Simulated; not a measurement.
## Carrier doping in BP

Consider BP in the zinc blende structure (space group F-43m, No. 216).

```
BP
1.0
    0.00000     2.26828     2.26828
    2.26828     0.00000     2.26828
    2.26828     2.26828     0.00000
P B
1 1
Cartesian
  3.40243   3.40243   3.40243
  0.00000   0.00000   0.00000
```

Carriers are added at fixed cell with a uniform background; the Fermi–Dirac width is that of 300 K.

Computed with plane-wave PAW DFT at the r2SCAN level (unnamed code 500 eV), no spin-orbit coupling.

Notes on the quantities. Fermi level from band edge: Fermi level relative to the doped band's edge (positive inside the band; to 0.05 eV).

```
change                    Fermi level from band edge  gap between the host's bands
------------------------  --------------------------  ----------------------------
undoped                                            –                       1.41 eV
electrons 7.0×10^20 cm⁻³                    +0.20 eV                       1.41 eV
electrons 1.5×10^21 cm⁻³                    +0.35 eV                       1.40 eV
electrons 2.0×10^21 cm⁻³                    +0.40 eV                       1.40 eV
electrons 5.0×10^21 cm⁻³                    +0.65 eV                       1.37 eV
holes 7.0×10^20 cm⁻³                        +0.25 eV                       1.42 eV
holes 1.5×10^21 cm⁻³                        +0.40 eV                       1.43 eV
holes 2.0×10^21 cm⁻³                        +0.45 eV                       1.44 eV
holes 5.0×10^21 cm⁻³                        +0.80 eV                       1.48 eV
```

Charged cell with a jellium background: band edges are those of the host's band count, and energies are not comparable with the neutral cell. Relaxations can't break the symmetry they start with, and stability was not tested.
